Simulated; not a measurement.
Input and output of a self-consistent single point for a (001) slab of Pd (cut from a parent of space group no. 225; 8 atoms in the cell) (unnamed code).

Level of theory: PBE (plane waves, PAW; the unnamed code).

The change in words: 2 x 1 x 1 supercell, mesh divided and rounded up; kpoints.mp_grid.grid: 13 13 1 → 7 13 1. Reference geometry:
```yaml
crystal:
  lattice:
    - [2.75721, 0.00000, 0.00000]
    - [-2.75721, 2.75721, 0.00000]
    - [0.00000, 0.00000, 19.87600]
  atoms:
    - { symbol: Pd, position: [0.00000, 0.00000, 0.45073] }
    - { symbol: Pd, position: [0.00000, 0.50000, 0.35218] }
    - { symbol: Pd, position: [0.00000, 0.00000, 0.64782] }
    - { symbol: Pd, position: [0.00000, 0.50000, 0.54927] }
```

Reference input (self-consistent single point, DFT, PBE, plane waves, default PAW files): kpoints.mp_grid.grid = 13 13 1; hamiltonian.xc = pbe; hamiltonian.pseudopotentials = {kind: paw} (the program's default PAW files); scf.occupations.method = cold; scf.occupations.width = 0.1 eV. This run's input differs from it in these lines:

Unnamed-code input:
```diff
@@ -3,3 +3,3 @@
   lattice:
-    - [2.75720700, 0.00000000, 0.00000000]
+    - [5.51441400, 0.00000000, 0.00000000]
     - [-2.75720700, 2.75720700, 0.00000000]
@@ -8,4 +8,8 @@
     - { symbol: Pd, position: [0.00000000, 0.00000000, 0.45073000] }
+    - { symbol: Pd, position: [0.50000000, 0.00000000, 0.45073000] }
+    - { symbol: Pd, position: [0.50000000, 0.50000000, 0.35218400] }
     - { symbol: Pd, position: [1.00000000, 0.50000000, 0.35218400] }
     - { symbol: Pd, position: [0.00000000, 0.00000000, 0.64781600] }
+    - { symbol: Pd, position: [0.50000000, 0.00000000, 0.64781600] }
+    - { symbol: Pd, position: [0.50000000, 0.50000000, 0.54927000] }
     - { symbol: Pd, position: [1.00000000, 0.50000000, 0.54927000] }
@@ -13,3 +17,3 @@
   mp_grid:
-    grid: [13, 13, 1]
+    grid: [7, 13, 1]
 hamiltonian:
```

The program printed (abridged):

```
SCF iter   1: F=—  HF=-55779.911120 eV  |F-HF|=—  |Δ(HF+E_count)|=         —  Δρ=1.01e-2  dr2=1.44e0  ethr=1.77e-3  ⟨swp⟩=6.9  Hψ=15743  notcnv=0  defer=85
all-band conjugate gradients solve this SCF's bands
preconditioner: auto → LDOS
SCF iter   2: F=—  HF=-55779.883775 eV  |F-HF|=—  |Δ(HF+E_count)|=   2.73e-2  S|Δr|=    0.00e0  Δρ=8.28e-3  dr2=4.21e-1  ethr=9.97e-4  ⟨swp⟩=2.2  Hψ=4955  notcnv=0  defer=334
   [... lines left out ...]
SCF iter   7: F=—  HF=-55779.862583 eV  |F-HF|=—  |Δ(HF+E_count)|=   4.35e-4  S|Δr|=    0.00e0  Δρ=4.58e-5  dr2=9.23e-6  ethr=3.05e-8  ⟨swp⟩=2.0  Hψ=5350  notcnv=0  defer=295
SCF iter   8: F=—  HF=-55779.862583 eV  |F-HF|=—  |Δ(HF+E_count)|=   3.62e-8  S|Δr|=    0.00e0  Δρ=1.02e-5  dr2=6.45e-7  ethr=6.41e-9  ⟨swp⟩=2.0  Hψ=5224  notcnv=0  defer=295
SCF iter   9: F=-55779.862584 eV  HF=-55779.862584 eV  |F-HF|=1.50e-8  |Δ(HF+E_count)|=   1.41e-7  S|Δr|=    0.00e0  Δρ=3.40e-6  dr2=5.98e-8  ethr=6.94e-11  ⟨swp⟩=15.1  Hψ=19685  notcnv=0
SCF 1 converged in 9 iterations: F = -55779.862584 eV  dr2 = 5.98e-8
Stability not checked (fill_not_monotonic)
Free energy (F): -55779.862584 eV
Internal energy: -55779.854066 eV  (E = F + TS)
E sigma→0 (E₀):  -55779.859745 eV
Entropy (-TS):   -0.008517 eV (-1.065 meV/atom)
Fermi energy:    4.633481 eV
--- Forces (eV/Å), atoms counted from 1 ---
  atom   1  Pd    -0.00000000     0.00000000    -0.08457264
  atom   2  Pd    -0.00000000     0.00000000    -0.08457264
  atom   3  Pd    -0.00000000     0.00000000    -0.06025363
  atom   4  Pd     0.00000000     0.00000000    -0.06025363
   [... lines left out ...]
  atom   8  Pd     0.00000000     0.00000000     0.08457264
--- Stress (GPa, compression-positive) ---
       -0.788931       0.034930       0.000000
        0.034930      -0.822627       0.000000
        0.000000       0.000000       0.551049
  P = ⅓ Tr σ = -0.3535 GPa (-3.535 kbar)
  The stress holds the Pulay correction. Without it, at fixed plane waves, as pw.x and ABINIT print it: P = -0.3797 GPa
```

The run converged in 9 iterations. Against the reference run the free energy rises by 1.8 meV/atom and the largest force goes from 0.069 to 0.085 eV/Å. Both cells describe the same slab, so these differences are no physical effect of the larger cell: they come from the k-point sampling, as 7 divisions of the doubled cell don't give the same points as 13 of the single one.

The starting cell comes from a database of computed structures (which also holds hypothetical and non-ambient phases and stackings), without a prior relaxation at this level. The slab is cut from that crystal, and its faces are unrelaxed. Its lattice was rescaled in the plane by a random factor within 2.5 % of one. Spin polarisation is off.

The mesh has a lower symmetry than the crystal, so small forces and shears that the space group forbids can appear.

Cost on one core of a shared machine: roughly 70 s.
